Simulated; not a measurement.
C (diamond structure), cut as (110) film, 2 layers, monohydride; geometry relaxed with PBE. The relaxation kept the symmetry of its start, so a lower minimum of less symmetry isn't excluded. The in-plane lattice is held at the bulk value. With PBE the gap on the k-mesh of the run is 3.22 eV. k-points: Γ-centred 7×10×1 mesh; occupations: Fermi-Dirac, 0.020 eV; spin polarisation not allowed. No spin-orbit coupling.

Question: What gap does HSE06 give on the same geometry and mesh?

Answer: 4.22 eV, wider by 1.01 eV. The lowest empty level lies near the vacuum level and may be a loosely bound state.
